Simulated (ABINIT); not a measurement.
**A self-consistent single point of SnTe (Fm-3m, 2 atoms in the cell) with ABINIT**

Method: PBE, norm-conserving pseudopotentials (PseudoDojo nc-sr-05 PBE standard) (plane waves; ABINIT).

Input:

```
# SnTe, PseudoDojo nc-sr-05 PBE standard
pp_dirpath "./"
pseudos "Sn.upf, Te.upf"
acell 3*1.0 Angstrom
rprim
         0.0000000000    3.1240100000    3.1240100000
         3.1240100000    0.0000000000    3.1240100000
         3.1240100000    3.1240100000    0.0000000000
natom 2
ntypat 2
znucl 50 52
typat 1 2
xred
         0.0000000000    0.0000000000    0.0000000000
         0.5000000000    0.5000000000    0.5000000000
ecut 41 Ha
occopt 7
tsmear 0.00499791
nband 21
kptopt 1
ngkpt 6 6 6
nshiftk 1
shiftk 0 0 0
nstep 80
toldfe 1.0e-09
prtwf 0
prtden 0
prtvol 1
```

Output (repeated stretches shortened):

```
 Symmetries : space group Fm -3 m (#225); Bravais cF (face-center cubic)

 -outvars: echo values of preprocessed input variables --------
            acell      1.8897261329E+00  1.8897261329E+00  1.8897261329E+00 Bohr
             ecut      4.10000000E+01 Hartree
              ixc     -101130
         kptrlatt        6    0    0      0    6    0      0    0    6
          kptrlen      5.00930566E+01
            natom           2
            nband          21
            ngfft          50      50      50
             nkpt          16
            nstep          80
             nsym          48
           ntypat           2
           occopt           7
            rprim      0.0000000000E+00  3.1240100000E+00  3.1240100000E+00
                       3.1240100000E+00  0.0000000000E+00  3.1240100000E+00
                       3.1240100000E+00  3.1240100000E+00  0.0000000000E+00
          spgroup         225
           toldfe      1.00000000E-09 Hartree
           tsmear      4.99791000E-03 Hartree
            typat      1  2
             xred      0.0000000000E+00  0.0000000000E+00  0.0000000000E+00
                       5.0000000000E-01  5.0000000000E-01  5.0000000000E-01
            znucl       50.00000   52.00000

== DATASET  1 ==================================================================

 Real(R)+Recip(G) space primitive vectors, cartesian coordinates (Bohr,Bohr^-1):
 R(1)=  0.0000000  5.9035233  5.9035233  G(1)= -0.0846952  0.0846952  0.0846952
 R(2)=  5.9035233  0.0000000  5.9035233  G(2)=  0.0846952 -0.0846952  0.0846952
 R(3)=  5.9035233  5.9035233  0.0000000  G(3)=  0.0846952  0.0846952 -0.0846952
 Unit cell volume ucvol=  4.1149432E+02 bohr^3
 Angles (23,13,12)=  6.00000000E+01  6.00000000E+01  6.00000000E+01 degrees

 getcut: wavevector=  0.0000  0.0000  0.0000  ngfft=  50  50  50
         ecut(hartree)=     41.000   => boxcut(ratio)=   2.07855

12 -101130 3 -1 1640                          pspcod,pspxc,lmax,lloc,mmax
     nproj     2     2     2     2

12 -101130 3 -1 1294                          pspcod,pspxc,lmax,lloc,mmax
     nproj     3     2     2     2

   2.75851176E+03                                ecore*ucvol(ha*bohr**3)

_setup2: Arith. and geom. avg. npw (full set) are    5160.125    5160.102

--- !BeginCycle
solver: {iscf: 7, nstep: 80, nline: 4, wfoptalg: 0, }
tolerances: {toldfe: 1.00E-09, }
...

     iter   Etot(hartree)      deltaE(h)  residm     vres2
 ETOT  1  -182.94403316615    -1.829E+02 6.585E-01 6.028E+01
 ETOT  2  -183.63950723456    -6.955E-01 1.555E-02 2.461E+01
 ETOT  3  -183.64205147694    -2.544E-03 2.609E-03 2.411E+00
 ETOT  4  -183.64228451115    -2.330E-04 2.010E-03 3.517E-02
 ETOT  5  -183.64228615953    -1.648E-06 9.281E-04 1.342E-03
 ETOT  6  -183.64228622664    -6.711E-08 8.371E-04 1.031E-04
 ETOT  7  -183.64228623799    -1.135E-08 3.802E-04 3.520E-06
 ETOT  8  -183.64228623840    -4.054E-10 2.753E-04 2.296E-07
 ETOT  9  -183.64228623843    -2.942E-11 2.587E-04 1.419E-09

 At SCF step    9, etot is converged :
  for the second time, diff in etot=  2.942E-11 < toldfe=  1.000E-09

 Cartesian components of stress tensor (hartree/bohr^3)
  sigma(1 1)= -1.21882772E-04  sigma(3 2)=  0.00000000E+00
  sigma(2 2)= -1.21882772E-04  sigma(3 1)=  0.00000000E+00
  sigma(3 3)= -1.21882772E-04  sigma(2 1)=  0.00000000E+00

 ----iterations are completed or convergence reached----

 reduced coordinates (array xred) for    2 atoms
       0.000000000000      0.000000000000      0.000000000000
       0.500000000000      0.500000000000      0.500000000000
 cartesian forces (eV/Angstrom) at end:
    1     -0.00000000000000    -0.00000000000000    -0.00000000000000
    2     -0.00000000000000    -0.00000000000000    -0.00000000000000
 frms,max,avg= 0.0000000E+00 0.0000000E+00   0.000E+00  0.000E+00  0.000E+00 e/A
 length scales=  1.889726132886  1.889726132886  1.889726132886 bohr
              =  1.000000000000  1.000000000000  1.000000000000 angstroms
 Fermi (or HOMO) energy (hartree) =   0.16027   Average Vxc (hartree)=  -0.36922
 Eigenvalues (hartree) for nkpt=  16  k points:
 kpt#   1, nband= 21, wtk=  0.00463, kpt=  0.0000  0.0000  0.0000 (reduced coord)
  -1.20880   -1.20880   -1.20869   -1.20869   -1.20869   -0.64885   -0.64885   -0.64869
  -0.64869   -0.64869   -0.32035   -0.01108    0.07605    0.07605    0.07605    0.28243
   0.28243    0.28243    0.33132    0.33132    0.33132
      occupation numbers for kpt#   1
   2.00000    2.00000    2.00000    2.00000    2.00000    2.00000    2.00000    2.00000
   2.00000    2.00000    2.00000    2.00000    2.00000    2.00000    2.00000    0.00000
   0.00000    0.00000    0.00000    0.00000    0.00000
 prteigrs : prtvol=0 or 1, do not print more k-points.

--- !EnergyTerms
comment             : Components of total free energy in Hartree
kinetic             :  1.03931408356853E+02
hartree             :  4.38744534883169E+01
xc                  : -4.66492574700535E+01
Ewald energy        : -1.08433466084773E+02
psp_core            :  6.70364474311229E+00
local_psp           : -1.14363381125354E+02
non_local_psp       : -6.87056147352424E+01
internal            : -1.83642212827140E+02
'-kT*entropy'       : -7.34112877859230E-05
total_energy        : -1.83642286238428E+02
total_energy_eV     : -4.99716074376186E+03
band_energy         : -1.90331963214750E+01
...

-Cartesian components of stress tensor (GPa)         [Pressure=  3.5859E+00 GPa]
- sigma(1 1)= -3.58591436E+00  sigma(3 2)=  0.00000000E+00
- sigma(2 2)= -3.58591436E+00  sigma(3 1)=  0.00000000E+00
- sigma(3 3)= -3.58591436E+00  sigma(2 1)=  0.00000000E+00

 Calculation completed.
```

The run converged in 9 iterations.

The starting cell comes from a database of computed structures (which also holds hypothetical and non-ambient phases and stackings), without a prior relaxation at this level. Its lattice was rescaled by a random factor within 2.5 % of one. With a pressure of about 4 GPa the cell is away from its equilibrium volume at this level. The run gives no clean gap (levels at the Fermi energy touch, overlap or are partly filled at this smearing), which alone does not show that the compound is a metal.

Cost on one core of a shared machine: roughly 40 s.
